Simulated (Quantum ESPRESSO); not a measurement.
Quantum ESPRESSO is run on LaCO₄ (P2_12_12_1, 24 atoms in the cell), and the run fails. The aim is a self-consistent single point with DFT, LDA (PZ), plane waves, GBRV 1.5 ultrasoft (LDA) pseudopotentials.

Cell that was meant: a = 5.2044 Å, b = 7.7668 Å, c = 8.9955 Å, α = 90.00°, β = 90.00°, γ = 90.00°.

Part of the input:

```fortran
    celldm(2) = 1.492348559741,
    celldm(3) = 1.728422338981,
    nat = 24,
    ntyp = 2,
    ecutwfc = 40,
    ecutrho = 200,
    occupations = 'smearing',
```

Log, with long lists cut:

```
     This program is part of the open-source Quantum ESPRESSO suite
     for quantum simulation of materials; please cite

Warning: card O     15.9990  O_LDA_V1.2.USPP.F.UPF ignored

 %%%%%%%%%%%%%%%%%%%%%%%%%%%%%%%%%%%%%%%%%%%%%%%%%%%%%%%%%%%%%%%%%%%%%%%%%%%%%%
     Error in routine read_cards (9):
     species O in ATOMIC_POSITIONS is nonexistent
 %%%%%%%%%%%%%%%%%%%%%%%%%%%%%%%%%%%%%%%%%%%%%%%%%%%%%%%%%%%%%%%%%%%%%%%%%%%%%%

     stopping ...
```

### Question
From the messages shown, name the fault and mend the input.

### Answer
The fault is a species count that does not match the list of species. The number of species decides how many lines of the species card are read. To fix it, make the count match the list. The program stopped before any SCF iteration.

The sound input it was made from differs as follows (other fixes are possible):
```diff
-    ntyp = 2,
+    ntyp = 3,
```

With that input, the run converged in 20 iterations: free energy E − TS -13231.7112 eV; Fermi level (on the code's own zero) 3.80 eV; pressure -16.06 GPa; largest force (vector length) 2.578 eV/Å (DFT, LDA (PZ), plane waves, GBRV 1.5 ultrasoft (LDA) pseudopotentials).

On the sound input: the starting cell comes from a database of computed structures (which also holds hypothetical and non-ambient phases and stackings), without a prior relaxation at this level. Its lattice was rescaled by a random factor within 2.5 % of one. With a pressure of about -16 GPa the cell is away from its equilibrium volume at this level. Forces in this geometry exceed 1 eV/Å. The run was not spin-polarised, although LaCO₄ has an odd number of electrons per formula unit, so a magnetic state of lower energy is not ruled out.
